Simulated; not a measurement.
Structure of amorphous Sb$_{22}$Se$_{33}$ (periodic cell):

```xyz
55
Lattice="12.3311 0.5774 -0.0859 0.5774 12.0316 -0.0180 -0.0859 -0.0180 11.4961" Properties=species:S:1:pos:R:3 pbc="T T T"
Sb    11.2277     4.5472     7.1025
Sb    11.3872    10.1115     2.9842
Sb     0.6544     1.9562     2.3278
Sb     2.2172     2.8683     9.4775
Sb     0.4426     7.2677     0.2503
Sb     9.2760     8.9480     5.3819
Sb     5.4206     6.9101     6.3927
Sb    10.8095     3.4606     0.4637
Sb     5.1372     3.2123     6.2253
Sb     8.8839     1.4304     5.5297
Sb     6.2352     9.5490     2.0911
Sb     4.2688     7.2761    10.2762
Sb     5.2291    11.8862     5.3435
Sb     7.1606     2.8510    10.1846
Sb     8.9519     6.2526    11.4040
Sb     4.3182     1.6652     1.6780
Sb     0.8535     0.9060     6.1783
Sb     7.1439     9.7162     8.8454
Sb    12.4762     9.8969     7.7834
Sb     8.1586     0.7387     1.5938
Sb     4.7290     6.0521     2.7553
Sb     0.5601     5.5331     4.0777
Se    11.0758     4.1976     4.3866
Se    12.1455     4.4417    10.0225
Se    10.9256     1.8668     7.4983
Se     6.4454    12.2481     0.0715
Se    11.6439     7.8979     6.2800
Se     6.6563     4.9061     4.9691
Se    10.5853     7.8898    10.0967
Se     7.2138     3.9019     1.2703
Se     6.3131     9.5830     4.8234
Se     8.4795     4.8845     9.1971
Se     6.8135     1.6766     7.5424
Se     9.0628    10.1308     1.5544
Se     4.6017     5.0372     8.0922
Se     2.1181     0.4749     8.4173
Se     3.3494     7.1698     4.6876
Se     1.8992     4.2930     2.1178
Se    12.7769    10.4304     0.8321
Se     1.4799    10.2656     5.8295
Se     9.6589     1.2780    10.8687
Se    11.0713     7.2499     2.3933
Se     9.6462    11.1339     6.7822
Se     1.4917     3.9185     6.9780
Se     4.5801     9.2424     8.4690
Se     7.1752     7.1657     2.7285
Se     3.7251     8.1660     1.2885
Se     8.2752     7.7370     7.5116
Se    10.5562     0.8084     3.3139
Se     6.4159     1.2590     4.0115
Se     6.9288     8.1376    10.9610
Se     2.1259     1.0316     0.2443
Se     1.6721     7.5080     9.2215
Se     5.1986     4.3150     0.0008
Se     3.7242    11.7741     3.1911
```

All values below come from PBE, scalar-relativistic without spin-orbit coupling, PAW (unnamed code default set, large-core Se) (plane waves to 420 eV).

The cell was made by melting and quenching with the CHGNet potential and then relaxed with DFT. The hot cell started wider than the set density and was brought back towards it in steps. It is the lowest in DFT energy of 4 quenches. It is a model cell: composition and starting density were chosen by hand, and all elements were melted together. No dispersion term was used. A short ab initio anneal came between quench and relaxation. Its density started from a set value of 5.16 and ended at 5.16 g/cm³. Cooling (nominally 28 K/ps over its main leg) ran many orders faster than in experiment, which tends to leave more defects and strain. One small periodic cell is one sample of the glass; other quenches scatter about these values. The volume was held where the preparation left it and the shape relaxed, at a PBE pressure of 1.0 GPa. Stress components on the final sampling reach 1.0 GPa.

Cut-offs for bonds: Sb-Sb 3.34 Å, Sb-Se 3.04 Å, Se-Se 2.76 Å.

Give the coordination numbers, mean bond lengths and angles.


```yaml
Mean coordination of Sb: 3.50 (14 with 3, 5 with 4, 3 with 5)
Mean coordination of Se: 2.33 (22 with 2, 11 with 3)
Mean Sb-Se bond: 2.730 Å (spread 0.114 Å, 75 counted)
Mean Sb-Sb bond: 2.959 Å (spread 0.000 Å, 1 counted)
Mean Se-Se bond: 2.417 Å (spread 0.000 Å, 1 counted)
Bond angle at Sb: mean 99.4°, spread 23.7°
Bond angle at Se: mean 99.8°, spread 14.6°
```

List the pairs of like atoms that count as bonded by the rules above.

Sb3-Sb8 (2.96 Å), Se30-Se54 (2.42 Å).

What Bader charges do the atoms carry, from a run on one k-point at (1/4, 1/4, 1/4)?

Means (range): Sb +0.87 e (+0.53 to +0.96), Se -0.58 e (-0.69 to -0.38).
```tsv
atom	charge (e)
Sb1	+0.92
Sb2	+0.89
Sb3	+0.72
Sb4	+0.86
Sb5	+0.90
Sb6	+0.87
Sb7	+0.95
Sb8	+0.53
Sb9	+0.82
Sb10	+0.94
Sb11	+0.96
Sb12	+0.91
Sb13	+0.81
Sb14	+0.94
Sb15	+0.90
Sb16	+0.91
Sb17	+0.88
Sb18	+0.84
Sb19	+0.89
Sb20	+0.91
Sb21	+0.91
Sb22	+0.92
Se23	-0.66
Se24	-0.55
Se25	-0.54
Se26	-0.65
Se27	-0.62
Se28	-0.57
Se29	-0.58
Se30	-0.38
Se31	-0.61
Se32	-0.59
Se33	-0.64
Se34	-0.57
Se35	-0.63
Se36	-0.55
Se37	-0.62
Se38	-0.65
Se39	-0.53
Se40	-0.58
Se41	-0.53
Se42	-0.66
Se43	-0.59
Se44	-0.61
Se45	-0.55
Se46	-0.56
Se47	-0.58
Se48	-0.52
Se49	-0.69
Se50	-0.67
Se51	-0.57
Se52	-0.56
Se53	-0.62
Se54	-0.38
Se55	-0.59
```
